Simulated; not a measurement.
Consider the following.

```
CELL_PARAMETERS angstrom
      5.25532     0.00000     0.00000
      0.00000     5.03715     0.00000
      0.00000     0.00000     5.06738
ATOMIC_POSITIONS crystal
  Hf 0.03250 0.26682 0.24905
  Hf 0.96750 0.73318 0.74905
  Hf 0.53250 0.73318 0.24905
  Hf 0.46750 0.26682 0.74905
  O  0.36644 0.06917 0.10813
  O  0.63356 0.93083 0.60813
  O  0.86644 0.93083 0.10813
  O  0.13356 0.06917 0.60813
  O  0.23120 0.53819 0.99882
  O  0.76880 0.46181 0.49882
  O  0.73120 0.46181 0.99882
  O  0.26880 0.53819 0.49882
```

No spin polarisation.

The values are results of r2SCAN/PAW, no SOC, not measurements. Settings: 5×5×5 k-points, 0.05 eV Fermi–Dirac smearing.

Q: Predict the gap character.

A: Indirect, Γ → k = (0.200, 0.400, 0.400) in the run's primitive reciprocal basis. The latter is the lowest conduction-band point sampled, a point of the 5×5×5 mesh; the true minimum may lie near it.

Q: What is the computed smallest direct gap?

A: 5.16 eV.

Spin-orbit coupling, missing from the scalar runs, can matter with Hf. Load acts through the strain it causes; cell and atoms are relaxed under it. No phonon test of stability was made. The cell was made from HfO2 (space group Pca2_1, No. 29) by this change: pressure −1 GPa. This is not the structure that HfO2 has at room temperature and ambient pressure.
